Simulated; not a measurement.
An input (DFT with PBE, PAW potentials and a 420 eV plane-wave cutoff, no SOC, earlier PAW set):

Input:
```yaml
crystal:
  lattice:
    - [0, 2.7666270227, 2.7666270227]
    - [2.7666270227, 0, 2.7666270227]
    - [2.7666270227, 2.7666270227, 0]
  atoms:
    - { symbol: P, position: [0.75, 0.75, 0.75] }
    - { symbol: Li, position: [0, 0, 0] }
basis: { ecutwfc: 420, ecutrho_ratio: 4, xc_grid: 2, fft_grid_basis: typed }
kpoints: { mp_grid: { grid: [15, 15, 15] } }
hamiltonian:
  xc: pbe
  dispersion: none
  pseudopotentials: { paw: { folder: ./paw }, kind: paw }
scf: { occupations: { method: fermi_dirac, width: 0.05 }, convergence: { dr2_threshold: 0.0000000002 } }
output: { forces: true, stress: true }
checkpoint: { write: state.ck, write_every: 1000 }
```

Which symmetry and how many k-points will the program report, and about how many plane waves at Γ?

Space group F-43m (ITA 216) with 24 operations, k-points 120 of 3375, and 869 plane waves at Γ.

Stability against distortions was not tested. All final runs are without spin polarisation. The cell was made from BP by this change: B → Li; the result is a hypothetical phase, not in the database extracts checked.
